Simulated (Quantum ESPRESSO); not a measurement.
Quantum ESPRESSO run on ZnS (P6_3mc, 12 atoms in the cell): self-consistent single point.

Level of theory: PBE, GBRV 1.5 ultrasoft (PBE) pseudopotentials (plane waves; Quantum ESPRESSO).

The change in words: lattice scaled by 1.015. Reference geometry:
```
ZnS
1.0
    3.71771     0.00000     0.00000
   -1.85885     3.21963     0.00000
    0.00000     0.00000    18.23605
Zn S
6 6
Direct
  0.33333   0.66667   0.83326
  0.66667   0.33333   0.33326
  0.66667   0.33333   0.66686
  0.33333   0.66667   0.16686
  0.00000   0.00000   0.49994
  0.00000   0.00000   0.99994
  0.33333   0.66667   0.95812
  0.66667   0.33333   0.45812
  0.66667   0.33333   0.79171
  0.33333   0.66667   0.29171
  0.00000   0.00000   0.62511
  0.00000   0.00000   0.12511
```

Reference input (self-consistent single point, DFT, PBE, plane waves, GBRV 1.5 ultrasoft (PBE) pseudopotentials): ecutwfc = 50 Ry; ecutrho = 250 Ry; occupations = fixed; potentials = {Zn: zn_pbe_v1.uspp.F.UPF, S: s_pbe_v1.4.uspp.F.UPF}; K_POINTS = automatic 4 4 1 0 0 0; nbnd = 80; conv_thr = 1e-10 Ry; mixing_beta = 0.7. This run's input differs from it in these lines:

```diff
@@ -10,4 +10,4 @@
    ibrav = 4
-   A = 3.7177109019
-   C = 18.2360540000
+   A = 3.7734764558
+   C = 18.5095950000
    nat = 12
```

The program printed (abridged):

```
     Self-consistent Calculation

     iteration #  1     ecut=    50.00 Ry     beta= 0.70

     Threshold (ethr) on eigenvalues was too large:
     Diagonalizing with lowered threshold

     total energy              =   -2914.33631295 Ry
     estimated scf accuracy    <       0.64311656 Ry

     iteration #  2     ecut=    50.00 Ry     beta= 0.70

     total energy              =   -2914.49691350 Ry
     estimated scf accuracy    <       0.49012827 Ry

     iteration #  3     ecut=    50.00 Ry     beta= 0.70

     total energy              =   -2914.60141088 Ry
     estimated scf accuracy    <       0.01680913 Ry

   [... 8 blocks of this kind left out ...]

     iteration # 12     ecut=    50.00 Ry     beta= 0.70

     total energy              =   -2914.60592275 Ry
     estimated scf accuracy    <          3.2E-09 Ry

     iteration # 13     ecut=    50.00 Ry     beta= 0.70
     End of self-consistent calculation

     highest occupied, lowest unoccupied level (ev):     7.2878    9.5718

!    total energy              =   -2914.60592275 Ry
     estimated scf accuracy    <          1.9E-11 Ry

     convergence has been achieved in  13 iterations

     Forces acting on atoms (cartesian axes, Ry/au):

     atom    1 type  1   force =     0.00000000    0.00000000    0.00060752
     atom    2 type  1   force =     0.00000000    0.00000000    0.00060752
     atom    3 type  1   force =     0.00000000    0.00000000    0.00049143
     atom    4 type  1   force =     0.00000000   -0.00000000    0.00049143
     atom    5 type  1   force =    -0.00000000   -0.00000000    0.00107891
     atom    6 type  1   force =     0.00000000    0.00000000    0.00107891
   [... lines left out ...]

     Total force =     0.002601     Total SCF correction =     0.000028

          total   stress  (Ry/bohr**3)                   (kbar)     P=       45.97
   0.00032203  -0.00000000   0.00000000           47.37       -0.00        0.00
  -0.00000000   0.00032203   0.00000000           -0.00       47.37        0.00
   0.00000000   0.00000000   0.00029340            0.00        0.00       43.16

   JOB DONE.
```

The run converged in 13 iterations. Against the reference run the free energy goes down by 36.6 meV/atom, the pressure goes from 9.01 to 4.60 GPa, the largest force goes from 0.032 to 0.028 eV/Å and the gap on the mesh goes from 2.485 to 2.284 eV.

The starting cell comes from a database of computed structures (which also holds hypothetical and non-ambient phases and stackings), without a prior relaxation at this level. Its lattice was rescaled by a random factor within 2.5 % of one. For this run, on top of that: lattice scaled by 1.015.

Cost on one core of a shared machine: roughly 60 s.
